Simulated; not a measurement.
Unnamed-code run on LiRhF6 (R-3, 8 atoms in the cell): self-consistent single point.

Computed with PBEsol, default PAW files made with PBE (plane waves; the unnamed code).

```yaml
crystal:
  lattice:
    - [2.51009, 1.44920, 4.51960]
    - [-2.51009, 1.44920, 4.51960]
    - [0.00000, -2.89840, 4.51960]
  atoms:
    - { symbol: Li, position: [0.50000, 0.50000, 0.50000] }
    - { symbol: Rh, position: [0.00000, 0.00000, 0.00000] }
    - { symbol: F, position: [0.23520, 0.89020, 0.63610] }
    - { symbol: F, position: [0.63610, 0.23520, 0.89020] }
    - { symbol: F, position: [0.89020, 0.63610, 0.23520] }
    - { symbol: F, position: [0.76480, 0.10980, 0.36390] }
    - { symbol: F, position: [0.36390, 0.76480, 0.10980] }
    - { symbol: F, position: [0.10980, 0.36390, 0.76480] }
```

Reference input (self-consistent single point, DFT, PBEsol, plane waves, default PAW files made with PBE): basis.ecutwfc = 420 eV; kpoints.mp_grid.grid = 7 7 7; hamiltonian.xc = pbesol; hamiltonian.pseudopotentials = {kind: paw} (the program's default PAW files); scf.occupations.method = fermi_dirac; scf.occupations.width = 0.05 eV. This run's input differs from it in these lines:

Unnamed-code input:
```diff
@@ -22,3 +22,3 @@
 scf:
-  occupations: { method: fermi_dirac, width: 0.05 }
+  occupations: { method: fermi_dirac, width: 0.3 }
 output:
```

Log, with long lists cut:

```
SCF iter   1: F=—  HF=-11342.942819 eV  |F-HF|=—  |Δ(HF+E_count)|=         —  Δρ=1.28e-2  dr2=9.59e-2  ethr=1.77e-3  ⟨swp⟩=5.5  Hψ=9999  notcnv=0  defer=43
all-band conjugate gradients solve this SCF's bands
preconditioner: auto → LDOS
SCF iter   2: F=—  HF=-11342.926827 eV  |F-HF|=—  |Δ(HF+E_count)|=   1.60e-2  Δρ=8.05e-3  dr2=2.92e-2  ethr=1.55e-4  ⟨swp⟩=2.0  Hψ=4620  notcnv=0  defer=106
   [... lines left out ...]
SCF iter   4: F=—  HF=-11342.918148 eV  |F-HF|=—  |Δ(HF+E_count)|=   4.12e-4  Δρ=1.09e-3  dr2=1.21e-3  ethr=8.93e-6  ⟨swp⟩=1.0  Hψ=2344  notcnv=0  defer=106
SCF iter   5: F=—  HF=-11342.918049 eV  |F-HF|=—  |Δ(HF+E_count)|=   9.89e-5  Δρ=5.02e-4  dr2=9.93e-5  ethr=1.94e-6  ⟨swp⟩=2.0  Hψ=2483  notcnv=0  defer=106
SCF iter   6: F=—  HF=-11342.918019 eV  |F-HF|=—  |Δ(HF+E_count)|=   2.96e-5  Δρ=4.89e-5  dr2=8.25e-7  ethr=1.60e-7  ⟨swp⟩=2.0  Hψ=4157  notcnv=0  defer=106
SCF iter   7: F=-11342.918020 eV  HF=-11342.918020 eV  |F-HF|=3.21e-8  |Δ(HF+E_count)|=   7.16e-7  Δρ=7.82e-6  dr2=5.75e-8  ethr=1.61e-10  ⟨swp⟩=10.0  Hψ=12070  notcnv=0
SCF 1 converged in 7 iterations: F = -11342.918020 eV  dr2 = 5.75e-8
Free energy (F): -11342.918020 eV
Internal energy: -11341.787780 eV  (E = F + TS)
E sigma→0 (E₀):  -11342.352900 eV
Entropy (-TS):   -1.130240 eV (-141.280 meV/atom)
Fermi energy:    2.450115 eV
--- Forces (eV/Å), atoms counted from 1 ---
  atom   1  Li     0.00000000    -0.00000000     0.00000000
  atom   2  Rh     0.00000000     0.00000000     0.00000000
  atom   3  F      0.21438429     0.25643224    -0.21406490
  atom   4  F     -0.32926898     0.05744612    -0.21406490
  atom   5  F      0.11488469    -0.31387836    -0.21406490
  atom   6  F     -0.21438429    -0.25643224     0.21406490
  atom   7  F      0.32926898    -0.05744612     0.21406490
  atom   8  F     -0.11488469     0.31387836     0.21406490
--- Stress (GPa, compression-positive) ---
        2.419701      -0.000000      -0.000000
        0.000000       2.419701      -0.000000
        0.000000      -0.000000       2.022232
  P = ⅓ Tr σ = 2.2872 GPa (22.872 kbar)
  The stress holds the Pulay correction. Without it, at fixed plane waves, as pw.x and ABINIT print it: P = 1.4581 GPa
```

The run converged in 7 iterations. Against the reference run the free energy drops by 106 meV/atom, the pressure goes from 1.82 to 2.29 GPa and the largest force moves little (0.406 to 0.397 eV/Å).

The starting cell comes from a database of published, mostly measured structures (it also holds non-ambient and calculated ones), without a prior relaxation at this level. Spin polarisation is off, though Rh(V) is an open-shell 4d⁴ ion that can carry a moment. The run therefore describes a non-magnetic metallic state, probably not the ground state, and the effect of the smearing holds for that state. The unnamed code's pressure includes its estimate of the finite-basis (Pulay) stress. Without the estimate this run gives 1.46 GPa.
